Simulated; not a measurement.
Base system: an 8-atom supercell of Si in the diamond structure (space group Fd-3m, No. 227) at its relaxed geometry.

```yaml
crystal:
  lattice:
    - [-5.43356, 0.00000, 0.00000]
    - [0.00000, 0.00000, 5.43356]
    - [0.00000, 5.43356, 0.00000]
  atoms:
    - { symbol: Si, position: [0.50000, 0.50000, 0.50000] }
    - { symbol: Si, position: [0.00000, 0.50000, 0.00000] }
    - { symbol: Si, position: [0.00000, 0.00000, 0.50000] }
    - { symbol: Si, position: [0.50000, 0.00000, 0.00000] }
    - { symbol: Si, position: [0.25000, 0.75000, 0.75000] }
    - { symbol: Si, position: [0.75000, 0.75000, 0.25000] }
    - { symbol: Si, position: [0.75000, 0.25000, 0.75000] }
    - { symbol: Si, position: [0.25000, 0.25000, 0.25000] }
```

All numbers come from PBEsol (PAW, spin-orbit coupling left out), earlier PAW set.

Before the change:

```
Property    Value
--------  -------
Pressure  0.0 GPa
```

One thing is altered: a neutral H interstitial (started 2.35 Å from the nearest host atom), atoms relaxed at fixed cell, starting from a slightly rattled geometry.

Question: What does the calculation give for the final site of the added atom after the change?

Answer: The final site of the added atom is 1 Si at 1.87 Å.

Question: What does the calculation give for the pressure after the change?

Answer: The pressure goes from zero to 0.7 GPa.

Question: Estimate the effect on the largest displacement of a host atom from its site in the perfect cell.

Answer: The largest displacement of a host atom from its site in the perfect cell amounts to 0.05 Å.

The magnetic state is the one reached from the starting moments; the real material's order can differ, and small cells can't hold many antiferromagnetic ones. The cell is small, so the values are those of an ordered compound at a high defect concentration; dilute-limit values will differ. The mesh was chosen for an insulator and is coarse for the gapless case. Seeded moments were not kept for H interstitial (started 2.35 Å from the nearest host atom). The defect cell is spin-polarised and ends with 0.0 μB.
